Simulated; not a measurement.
Functionals compared on the (100) surface of NbP in its 1x1 cell (cut with top plane 2 Nb + 2 P, bottom plane 2 Nb + 2 P), outermost plane spacing 1.67 Å in the ideal cut, in the program (plane waves, PAW). The structure was relaxed with PBE; the other rows are single points on it, each with its references at the same level. Cutoff 420 eV (500 eV for r2SCAN).

Model: 28-atom slab, Nb14P14, 10.0 Å thick at the start (thin: gaps and levels are the slab's own), 11x4x1 mesh, Fermi-Dirac 0.1 eV, dipole correction, all atoms relaxed; start symmetry kept, larger cells not searched; no spin, no spin-orbit, no U. These notes are the PBE run's.

```
functional  surface energy (J/m²)  work function of the top face (eV)          rough cost of the single point
----------  ---------------------  ----------------------------------  --------------------------------------
PBE                          2.66                                4.57                                       –
LDA                          3.07                                4.82             very roughly 7 core-minutes
PBEsol                       2.95                                4.64             very roughly 7 core-minutes
RPBE                         2.48                                4.45           around 7 core-minutes (rough)
r2SCAN                       2.83                                4.66  about 15 core-minutes (a rough figure)
```

The program is a first-principles code.
